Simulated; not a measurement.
What tensor shear ε_xy = −0.59 % does to Cu3N

Start from Cu3N (space group Pm-3m, No. 221; a = 3.827 Å). Axes: x, y, z lie along the cube axes.

Perturbation: tensor shear ε_xy = −0.59 % (engineering shear γ = -0.0118), atoms relaxed at fixed cell.

Calculations: unnamed code, PBE, PAW, cutoff 420 eV, no SOC. k-mesh 9×9×9 (Γ-centred); smearing 0.05 eV (Fermi–Dirac).

| quantity | base | changed | shift |
|---|---|---|---|
| energy relative to the base (free energy F) | 0 meV/atom | +0.1 meV/atom | +0.1 meV/atom |
| band gap | 0.22 eV | 0.19 eV | -0.03 eV |
| gap character | – | indirect, T → R | – |
| smallest direct gap | 0.75 eV | 0.74 eV | -0.01 eV |
| electron mass | – | 2.4 mₑ along x, 0.15 mₑ across (at M along [011] of the base's zone, which is R in the changed cell's own) | – |
| valley order (the lowest conduction-band minima on the path, energy above the VBM, named in the base's zone) | M along ⟨110⟩ 0.22 eV; Γ 0.97 eV; X along ⟨100⟩ 1.52 eV | M along [011] 0.19 eV; M along [110] 0.19 eV; Γ 0.94 eV | – |
| stress (xx, yy, zz, yz, xz, xy; compression positive) | – | (0.00, 0.00, -0.01, 0.00, 0.00, 0.22) GPa | – |

Cost of the whole job for the changed cell (relaxation, final SCF and bands): about 50 core-seconds (a rough figure).

The cells carry an imposed strain or load. Effective masses come from finite differences of ±0.01 Å⁻¹. No phonon test of stability was made. All final runs are without spin polarisation. The zero or small gap of Cu3N can change with the level of theory. k-point labels follow each cell's own Brillouin zone.
